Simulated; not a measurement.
We look at the formation energy of Ti2AlC (P6₃/mmc) from the elements. Reaction: C (graphite) + 2 Ti (hcp) + Al (fcc) → Ti2AlC (P6₃/mmc). The sign is products less reactants. The value is per atom of the solid.

Ti2AlC (P6₃/mmc), 8 atoms in the cell; this is a cell from a database of computed structures that this text hasn't matched to a measured one; spin state with PBE: run without spin, k-point mesh 18×18×4 on the run's own vectors.
```
AlTi2C
1.0
    3.02922     0.00000     0.00000
   -1.51461     2.62338     0.00000
    0.00000     0.00000    13.56901
Ti Al C
4 2 2
Direct
  0.33333   0.66667   0.08451
  0.66667   0.33333   0.91549
  0.66667   0.33333   0.58451
  0.33333   0.66667   0.41549
  0.33333   0.66667   0.75000
  0.66667   0.33333   0.25000
  0.00000   0.00000   0.00000
  0.00000   0.00000   0.50000
```

C (graphite, P6₃/mmc), 4 atoms in the cell, k-point mesh 18×18×6 on the run's own vectors. Conventional cell: a = b = 2.465 Å, c = 6.742 Å, α = β = 90.00°, γ = 120.00°.

Ti (hcp, P6₃/mmc), 2 atoms in the cell; spin state with PBE: run without spin, k-point mesh 24×24×14 on the run's own vectors. Conventional cell: a = b = 2.8870 Å, c = 4.5768 Å, α = β = 90.00°, γ = 120.00°.

Al (fcc, Fm-3m), 1 atom in the cell, k-point mesh 26×26×26 on the run's own vectors. Conventional cell: a = b = c = 3.983 Å, α = β = γ = 90.00°.

Computed with an electronic-structure code (plane waves, PAW), the program's default PAW set, cutoff 420 eV. The structures are at rest with PBE+D3(BJ). Neutral cells; Fermi-Dirac smearing of at most 0.10 eV in the solids, energies taken to zero width. No zero-point or thermal terms. The structures are the rest points that the relaxations reached, not proven lowest.

Question: Estimate the value that PBE+D3(BJ) returns for this input.

Answer: -0.73 eV/atom, for C (graphite) + 2 Ti (hcp) + Al (fcc) → Ti2AlC (P6₃/mmc).

The program is a code for electronic structure.
